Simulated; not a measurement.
## Generalised stacking-fault line: PbSe (rock salt), {100} plane, cut in the gap of 3.11 Å between PbSe and PbSe layers, slip along 1/2<110>

Method: PBE (plane waves to 420 eV, PAW).

One fault in a tilted periodic cell of 6 layers (18.654 Å high, held); atoms relax along the normal alone, which with the held height raises the peaks somewhat. Slip vector 4.397 Å long. k-points: Γ-centred 6×6×2 mesh; occupations: Fermi-Dirac, 0.050 eV; spin polarisation not allowed. No spin-orbit coupling.

(fraction of slip, γ (mJ/m²)): (0.000, 0); (0.083, 27); (0.167, 88); (0.250, 157); (0.333, 213); (0.417, 248); (0.500, 260); (0.583, 249); (0.667, 214); (0.750, 159); (0.833, 92); (0.917, 31)

```json
{
 "highest_fault_energy_on_the_line": "260 mJ/m² at 0.50 of the slip",
 "inner minima (faults that can rest on this line)": "none on the points computed",
 "steepest rise (ideal shear stress of rigid slip, from neighbouring points)": "1.9 GPa",
 "pressure_of_the_held_cell_at_the_peak": "0.18 GPa"
}
```
